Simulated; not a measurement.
Results of PBE-D3(BJ) (plane waves, PAW) for MoSe2 (P6₃/mmc, No. 194, 6 atoms in the cell; start mp-1018807).

Rigid layers of the crystal as relaxed at this level are moved apart:

| run | k mesh | layer repeat (Å) | energy against free layers (meV/Å²) | gap on the mesh (eV) |
|---|---|---|---|---|
| 1 | 12×12×4 | 6.7484 | -30.07 | 1.102 |
| 2 | 12×12×4 | 6.9484 | -27.65 | 1.224 |
| 3 | 12×12×2 | 7.3484 | -22.21 | 1.402 |
| 4 | 12×12×2 | 7.9484 | -15.09 | 1.481 |
| 5 | 12×12×2 | 9.9484 | -4.36 | 1.540 |

The energy is still falling at the shortest layer repeat here, 6.75 Å, so the equilibrium spacing is shorter than any in the table, and the full binding energy is larger than any shown.

Spin–orbit coupling is not included.

A start named mp-… is a Materials Project structure, which need not be a measured phase.

The program is a first-principles code.
